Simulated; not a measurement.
(W,Ta): TaW

A 20-atom cell of (W,Ta) started in the body-centred cubic structure, site fractions W 0.500, Ta 0.500, short-range order 0.00 among the nearest mixed sites of the first mixed sublattice (0 is random, a negative value favours unlike neighbours), space group P1 at the end.

Method: PBE (plane waves to 420 eV, PAW). Scalar-relativistic, without spin–orbit coupling; the runs are not spin-polarised; with elements this heavy it can move edges by tenths of an eV. Its k-point mesh 5×5×5, Fermi–Dirac width 0.05 eV.

- volume per atom = 17.06 Å³
- Ta–W bonds (within 1.22 times the sum of covalent radii) = 2.989 Å on average, from 2.746 to 3.331 (70)
- Ta–Ta bonds (within 1.22 times the sum of covalent radii) = 3.016 Å on average, from 2.811 to 3.321 (35)
- W–W bonds (within 1.22 times the sum of covalent radii) = 2.988 Å on average, from 2.752 to 3.285 (35)
- structure after relaxation = still body-centred cubic, with the atoms slightly off the ideal sites; the bond averages and counts above take in both the first and the second neighbour shell

```yaml
crystal:
  lattice:
    - [6.48994, 0.01671, -3.26995]
    - [3.23056, -6.47026, 0.00459]
    - [-3.22218, 0.00878, -6.49428]
  atoms:
    - { symbol: Ta, position: [0.80555, 0.74994, 0.85209] }
    - { symbol: W, position: [0.20037, 0.49906, 0.90105] }
    - { symbol: Ta, position: [0.59781, 0.25047, 0.95536] }
    - { symbol: Ta, position: [0.19670, 0.74946, 0.64928] }
    - { symbol: Ta, position: [0.60079, 0.49747, 0.69504] }
    - { symbol: W, position: [0.59773, 0.75007, 0.44652] }
    - { symbol: Ta, position: [0.00322, 0.25047, 0.74938] }
    - { symbol: Ta, position: [0.40477, 0.99725, 0.79294] }
    - { symbol: W, position: [0.99843, 0.50133, 0.49688] }
    - { symbol: W, position: [0.39566, 0.25284, 0.54566] }
    - { symbol: Ta, position: [0.79538, 0.00261, 0.59363] }
    - { symbol: W, position: [0.00316, 0.74862, 0.24891] }
    - { symbol: W, position: [0.40200, 0.49958, 0.30385] }
    - { symbol: W, position: [0.80275, 0.24755, 0.34738] }
    - { symbol: Ta, position: [0.39543, 0.75181, 0.05283] }
    - { symbol: Ta, position: [0.79925, 0.50216, 0.10649] }
    - { symbol: W, position: [0.19862, 0.00011, 0.40060] }
    - { symbol: Ta, position: [0.20188, 0.24856, 0.15237] }
    - { symbol: W, position: [0.60137, 0.99957, 0.20574] }
    - { symbol: W, position: [0.99912, 0.00105, 0.00400] }
```
